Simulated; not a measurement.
KCSN (Pbcm, No. 57), treated with HSE06 (plane waves, PAW).

Settings: plane-wave cutoff 460 eV, 4×4×4 k mesh, Fermi–Dirac smearing 0.01 eV, scalar-relativistic PAW data made under PBE.

Cell (relaxed at this level):

KCNS has the orthorhombic space group Pbcm (No. 57), Pearson symbol oP16. Lattice parameters: a = 6.790 Å, b = 6.685 Å, c = 7.710 Å, α = 90.00°, β = 90.00°, γ = 90.00°. K on 4c sees 4 N at 3.011–3.082 Å and 4 S at 3.349–3.476 Å. C on 4d sees 1 N at 1.174 Å and 1 S at 1.634 Å (linear). S on 4d is coordinated by 1 C at 1.634 Å and 4 K at 3.349–3.476 Å. N on 4d has 1 C at 1.174 Å and 4 K at 3.011–3.082 Å. (Neighbours: up to the widest gap in distance over summed covalent radii, below 1.35, at either atom; cation-cation and far metal-metal contacts left out.)

Task: What does this level give for the band gap and smallest direct gap on the k points sampled?

Result: 
- band gap = 5.33 eV (indirect)
- smallest direct gap on the k points sampled = 5.41 eV

Computed values are for the static lattice.

Computing time: around 2.2 core-hours (rough).
